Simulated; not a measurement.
# Cd vacancy + 1 H in wurtzite CdS

These are PBE, PAW (plane waves to 420 eV) values and carry that method's errors. Set-up: 96-site cell; 2×2×2 shifted k-points; start: the Cd site; 1 H on the vacancy's neighbours; host gap 1.11 eV; charged states image-corrected; energies good to tenths of an eV; relaxed from one start, so a lower configuration may exist; flagged in the runs: a host whose relaxation on this sampling wasn't shown to rest.

Neighbours after relaxation, in Å: of the emptied site: H 1.37, S 2.41, S 2.41, S 2.41, S 2.73; of the H atom: S 1.36, S 3.12, S 3.14, S 3.14, Cd 3.26, Cd 3.26, Cd 3.28.

Formation energies E_f are given with the Fermi level at the valence-band maximum. Chemical conditions: S-rich (Δμ(Cd) = -1.33 eV, Δμ(H) = -0.15 eV, bounded by H2S molecule; only phases computed here count, gases as isolated molecules at 0 K). Reference phases: Cd: hcp Cd, H: H2 molecule in a box.

The name describes the start; the neighbours show where the atoms ended.

| charge | moment (μB) | largest move off a lattice site (Å) | image correction with alignment (eV) | E_f, S-rich (eV) |
|---|---|---|---|---|
| −1 | not spin-polarised | 0.17 | 0.30 | 1.75 |

No usable result was obtained for charge +1, 0.

Flagged in the runs: a host whose relaxation on this sampling wasn't shown to rest.
